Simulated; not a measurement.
The parent structure is RbBr in the rock salt structure (space group Fm-3m, No. 225).

```
RbBr
1.0
    0.00000     3.50886     3.50886
    3.50886     0.00000     3.50886
    3.50886     3.50886     0.00000
Rb Br
1 1
Direct
  0.00000   0.00000   0.00000
  0.50000   0.50000   0.50000
```

Cartesian axes are those of the cell as printed.

All numbers come from PBE (plane waves to 420 eV, PAW, no SOC).

Now apply this change: an isotropic linear strain of −3.00 %; the atoms relax in the strained cell.

**Question.** Predict the stress tensor and what it implies for the stiffness.

**Answer.** Stress of the strained cell less that of the base (GPa, compression positive):
```
   1.36    0.00    0.00
   0.00    1.36    0.00
   0.00    0.00    1.36
```

Then B = −ΔP/(ΔV/V₀) with ΔV/V₀ = -0.0873 gives secant stiffness values (nonlinear terms included at this strain): B ≈ 16 GPa.

As a check, the harmonic strain energy −½ V₀ Δσ:ε is 16 meV/atom; the computed energy rise is 15 meV/atom.

Whether these cells are dynamically stable was not tested.

The program is a code for electronic structure.
